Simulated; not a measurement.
A structure of Rh-slab on La2O3(0001)-slab (a run towards one local minimum of the spacing) (layers strained to one cell) off equilibrium:

```xyz
58
Lattice="6.6692 0.0000 0.0000 -3.3346 5.7757 0.0000 0.0000 0.0000 37.3780" Properties=species:S:1:pos:R:3 pbc="T T T"
O      1.1115     1.9252     9.0000
O      1.1115     5.7757     9.0000
O     -2.2231     3.8504     9.0000
La    -1.1115     5.7757     9.6732
La     2.2231     3.8504     9.6732
La    -1.1115     1.9252     9.6732
O      0.0000     0.0000    11.1726
O      0.0000     3.8504    11.1726
O      3.3346     1.9252    11.1726
La     1.1115     1.9252    12.6720
La     1.1115     5.7757    12.6720
La    -2.2231     3.8504    12.6720
O     -1.1115     5.7757    13.3452
O      2.2231     3.8504    13.3452
O     -1.1115     1.9252    13.3452
O      1.1115     1.9252    15.1200
O      1.1115     5.7757    15.1200
O     -2.2231     3.8504    15.1200
La    -1.1115     5.7757    15.7932
La     2.2231     3.8504    15.7932
La    -1.1115     1.9252    15.7932
O      0.0000     0.0000    17.2926
O      0.0000     3.8504    17.2926
O      3.3346     1.9252    17.2926
La     1.1115     1.9252    18.7920
La     1.1115     5.7757    18.7920
La    -2.2231     3.8504    18.7920
O     -1.1115     5.7757    19.4652
O      2.2231     3.8504    19.4652
O     -1.1115     1.9252    19.4652
Rh     0.0000     0.0000    21.8137
Rh    -0.4764     2.4753    21.8137
Rh    -0.9527     4.9506    21.8137
Rh     1.9055     1.6502    21.8137
Rh     1.4291     4.1255    21.8137
Rh     4.2873     0.8251    21.8137
Rh     3.8110     3.3004    21.8137
Rh     0.4764     1.3752    24.0018
Rh     0.0000     3.8504    24.0018
Rh     2.8582     0.5501    24.0018
Rh     2.3819     3.0253    24.0018
Rh     1.9055     5.5006    24.0018
Rh     4.7637     2.2003    24.0018
Rh    -2.3819     4.6755    24.0018
Rh     1.4291     0.2750    26.1900
Rh     0.9527     2.7503    26.1900
Rh     0.4764     5.2256    26.1900
Rh     3.3346     1.9252    26.1900
Rh     2.8582     4.4005    26.1900
Rh     5.7164     1.1001    26.1900
Rh    -1.4291     3.5754    26.1900
Rh     0.0000     0.0000    28.3781
Rh    -0.4764     2.4753    28.3781
Rh    -0.9527     4.9506    28.3781
Rh     1.9055     1.6502    28.3781
Rh     1.4291     4.1255    28.3781
Rh     4.2873     0.8251    28.3781
Rh     3.8110     3.3004    28.3781
```

All values below come from PBE+D3(BJ) (plane waves to 420 eV, PAW). Scalar-relativistic, without spin–orbit coupling. Its k-point mesh 6×6×1, Fermi–Dirac width 0.05 eV. A dipole correction is on.

What forces act on the atoms (eV/Å, in the order given)?


```json
[
 {"atom": "O1", "Fx": "0.000", "Fy": "0.000", "Fz": "0.038"},
 {"atom": "O2", "Fx": "0.000", "Fy": "0.000", "Fz": "0.038"},
 {"atom": "O3", "Fx": "0.000", "Fy": "0.000", "Fz": "0.038"},
 {"atom": "La4", "Fx": "0.000", "Fy": "0.000", "Fz": "-0.372"},
 {"atom": "La5", "Fx": "0.000", "Fy": "0.000", "Fz": "-0.372"},
 {"atom": "La6", "Fx": "0.000", "Fy": "0.000", "Fz": "-0.372"},
 {"atom": "O7", "Fx": "0.000", "Fy": "0.000", "Fz": "0.100"},
 {"atom": "O8", "Fx": "0.000", "Fy": "0.000", "Fz": "0.100"},
 {"atom": "O9", "Fx": "0.000", "Fy": "0.000", "Fz": "0.100"},
 {"atom": "La10", "Fx": "0.000", "Fy": "0.000", "Fz": "-0.080"},
 {"atom": "La11", "Fx": "0.000", "Fy": "0.000", "Fz": "-0.080"},
 {"atom": "La12", "Fx": "0.000", "Fy": "0.000", "Fz": "-0.080"},
 {"atom": "O13", "Fx": "0.000", "Fy": "0.000", "Fz": "0.060"},
 {"atom": "O14", "Fx": "0.000", "Fy": "0.000", "Fz": "0.060"},
 {"atom": "O15", "Fx": "0.000", "Fy": "0.000", "Fz": "0.060"},
 {"atom": "O16", "Fx": "0.001", "Fy": "0.000", "Fz": "-0.054"},
 {"atom": "O17", "Fx": "-0.001", "Fy": "0.001", "Fz": "-0.054"},
 {"atom": "O18", "Fx": "0.000", "Fy": "-0.001", "Fz": "-0.054"},
 {"atom": "La19", "Fx": "-0.003", "Fy": "-0.008", "Fz": "0.117"},
 {"atom": "La20", "Fx": "-0.005", "Fy": "0.007", "Fz": "0.117"},
 {"atom": "La21", "Fx": "0.008", "Fy": "0.001", "Fz": "0.117"},
 {"atom": "O22", "Fx": "0.000", "Fy": "0.000", "Fz": "-0.034"},
 {"atom": "O23", "Fx": "0.000", "Fy": "0.000", "Fz": "-0.029"},
 {"atom": "O24", "Fx": "0.000", "Fy": "0.000", "Fz": "-0.017"},
 {"atom": "La25", "Fx": "-0.056", "Fy": "-0.002", "Fz": "0.374"},
 {"atom": "La26", "Fx": "0.030", "Fy": "-0.047", "Fz": "0.374"},
 {"atom": "La27", "Fx": "0.026", "Fy": "0.050", "Fz": "0.374"},
 {"atom": "O28", "Fx": "-0.002", "Fy": "-0.329", "Fz": "-0.130"},
 {"atom": "O29", "Fx": "-0.284", "Fy": "0.166", "Fz": "-0.130"},
 {"atom": "O30", "Fx": "0.286", "Fy": "0.163", "Fz": "-0.130"},
 {"atom": "Rh31", "Fx": "0.000", "Fy": "0.000", "Fz": "-0.510"},
 {"atom": "Rh32", "Fx": "-0.326", "Fy": "-0.286", "Fz": "-1.344"},
 {"atom": "Rh33", "Fx": "-0.085", "Fy": "0.426", "Fz": "-1.344"},
 {"atom": "Rh34", "Fx": "0.138", "Fy": "-0.147", "Fz": "-0.228"},
 {"atom": "Rh35", "Fx": "0.411", "Fy": "-0.139", "Fz": "-1.344"},
 {"atom": "Rh36", "Fx": "0.059", "Fy": "0.193", "Fz": "-0.228"},
 {"atom": "Rh37", "Fx": "-0.197", "Fy": "-0.046", "Fz": "-0.228"},
 {"atom": "Rh38", "Fx": "0.031", "Fy": "-0.036", "Fz": "0.041"},
 {"atom": "Rh39", "Fx": "0.000", "Fy": "0.000", "Fz": "-0.508"},
 {"atom": "Rh40", "Fx": "0.182", "Fy": "0.140", "Fz": "0.328"},
 {"atom": "Rh41", "Fx": "0.030", "Fy": "-0.228", "Fz": "0.328"},
 {"atom": "Rh42", "Fx": "0.016", "Fy": "0.045", "Fz": "0.041"},
 {"atom": "Rh43", "Fx": "-0.213", "Fy": "0.088", "Fz": "0.328"},
 {"atom": "Rh44", "Fx": "-0.047", "Fy": "-0.009", "Fz": "0.041"},
 {"atom": "Rh45", "Fx": "-0.042", "Fy": "0.041", "Fz": "-0.108"},
 {"atom": "Rh46", "Fx": "0.017", "Fy": "-0.046", "Fz": "-0.068"},
 {"atom": "Rh47", "Fx": "0.031", "Fy": "0.038", "Fz": "-0.068"},
 {"atom": "Rh48", "Fx": "0.000", "Fy": "0.000", "Fz": "0.029"},
 {"atom": "Rh49", "Fx": "0.057", "Fy": "0.016", "Fz": "-0.108"},
 {"atom": "Rh50", "Fx": "-0.015", "Fy": "-0.057", "Fz": "-0.108"},
 {"atom": "Rh51", "Fx": "-0.048", "Fy": "0.008", "Fz": "-0.068"},
 {"atom": "Rh52", "Fx": "0.000", "Fy": "0.000", "Fz": "0.691"},
 {"atom": "Rh53", "Fx": "0.013", "Fy": "0.017", "Fz": "0.718"},
 {"atom": "Rh54", "Fx": "0.008", "Fy": "-0.020", "Fz": "0.718"},
 {"atom": "Rh55", "Fx": "0.038", "Fy": "-0.012", "Fz": "0.734"},
 {"atom": "Rh56", "Fx": "-0.022", "Fy": "0.003", "Fz": "0.718"},
 {"atom": "Rh57", "Fx": "-0.008", "Fy": "0.039", "Fz": "0.734"},
 {"atom": "Rh58", "Fx": "-0.030", "Fy": "-0.027", "Fz": "0.734"}
]
```
